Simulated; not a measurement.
Start of a relaxation of TiSe2 on HfS2 (HfS2 octahedral (1T); TiSe2 octahedral (1T); facing Se atop S, which symmetry holds and which is mostly a maximum against sliding; layers strained to one cell):

```xyz
6
Lattice="3.6177 0.0000 0.0000 -1.8089 3.1330 0.0000 0.0000 0.0000 27.1000" Properties=species:S:1:pos:R:3 pbc="T T T"
S      1.8089     1.0443     9.0000
Hf     0.0000     0.0000    10.4500
S      0.0000     2.0887    11.9000
Se     0.0000     2.0887    15.0000
Ti     1.8089     1.0443    16.5500
Se     0.0000     0.0000    18.1000
```

The numbers are results of PBE+D3(BJ) (plane waves to 420 eV, PAW), not measurements. No spin–orbit coupling; the runs are not spin-polarised. Its k-point mesh 15×15×1, Fermi–Dirac width 0.05 eV. A dipole correction is on.

Held fixed: the whole cell; free forces relaxed under 0.012 eV/Å.

Q: What does it relax into, and how much energy is released?

A: The energy falls by 0.059 eV, and the end has space group P3m1, which the start had and the run cannot lower; the largest move of an atom within the cell is 0.194 Å (Se4).

```xyz
6
Lattice="3.6177 0.0000 0.0000 -1.8089 3.1330 0.0000 0.0000 0.0000 27.1000" Properties=species:S:1:pos:R:3 pbc="T T T"
S      1.8089     1.0443     8.8511
Hf     0.0000     0.0000    10.3064
S      0.0000     2.0887    11.7587
Se     0.0000     2.0887    15.1944
Ti     1.8089     1.0443    16.6890
Se     0.0000     0.0000    18.2003
```
